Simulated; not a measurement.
Results of PBEsol (plane waves, PAW) for AlN (model structure, started from the tenorite type, Fm-3m, No. 225, 4 atoms in the cell; like a known high-pressure phase).

Numerical settings: plane-wave cutoff 500 eV, 14×14×8 k mesh (along the axes of the cell as run), Fermi–Dirac smearing 0.05 eV, scalar-relativistic PAW data made under PBE.

Cell (relaxed at this level):

```cif
data_Al2N2
_chemical_formula_sum 'Al2 N2'
_space_group_name_H-M_alt 'P 1'
_space_group_IT_number 1
_cell_length_a 2.86043
_cell_length_b 2.86043
_cell_length_c 4.95438
_cell_angle_alpha 106.776
_cell_angle_beta 106.776
_cell_angle_gamma 60.002
loop_
_space_group_symop_operation_xyz
  'x, y, z'
loop_
_atom_site_label
_atom_site_type_symbol
_atom_site_fract_x
_atom_site_fract_y
_atom_site_fract_z
_atom_site_occupancy
Al1 Al 0.00000 0.50000 0.00000 1
Al2 Al 0.50000 0.00000 0.50000 1
N1 N 0.74999 0.25001 0.25000 1
N2 N 0.25001 0.74999 0.75000 1
```

**Question.** Give the computed band gap.

**Answer.** 
- band gap: 4.54 eV (on the SCF k mesh)

Computed values are for the static lattice.

Cost on a shared machine: about 90 core-seconds (a rough figure).

A model structure was made by putting elements into a prototype or built by hand; it is no filed structure, need not be a known phase, and can be a saddle point held by its symmetry.

The program is a quantum-chemistry and plane-wave code.
